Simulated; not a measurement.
An input (DFT with PBE, PAW potentials and a 420 eV plane-wave cutoff, spin-orbit coupling left out):

Input:
```yaml
crystal:
  lattice:
    - [3.4478401568, 0, 0]
    - [0, 4.8759823106, 0]
    - [0, 0, 20.1717602352]
  atoms:
    - { symbol: S, position: [0.75, 0.5, 0.3718069178] }
    - { symbol: Be, position: [0.25, 0.25, 0.3718069178] }
    - { symbol: S, position: [1.25, 1, 0.4572689726] }
    - { symbol: Be, position: [0.75, 0.75, 0.4572689726] }
    - { symbol: S, position: [1.75, 1.5, 0.5427310274] }
    - { symbol: Be, position: [1.25, 1.25, 0.5427310274] }
    - { symbol: S, position: [2.25, 2, 0.6281930822] }
    - { symbol: Be, position: [1.75, 1.75, 0.6281930822] }
basis: { ecutwfc: 420, ecutrho_ratio: 4, xc_grid: 2, fft_grid_basis: typed }
kpoints: { mp_grid: { grid: [10, 7, 1] } }
hamiltonian:
  xc: pbe
  dispersion: none
  pseudopotentials: { kind: paw }
scf: { occupations: { method: fermi_dirac, width: 0.05 }, convergence: { dr2_threshold: 0.0000000008 } }
relax: { f_tol: 0.01, max_steps: 50 }
output: { forces: true, stress: true }
checkpoint: { write: state.ck, write_every: 1000 }
```

Question: Which symmetry and how many k-points will the program report, and about how many plane waves at Γ?

Answer: Space group Pmn21 (ITA 31) with 4 operations, k-points 24 of 70, and 6573 plane waves at Γ.

Whether these cells are dynamically stable was not tested. The cell was made from BeS in the zinc blende structure (space group F-43m, No. 216) by this change: a free-standing slab of 4 layers (8 atoms, 2 a layer) is cut normal to [110], with 15 Å of vacuum and the in-plane cell held at bulk.
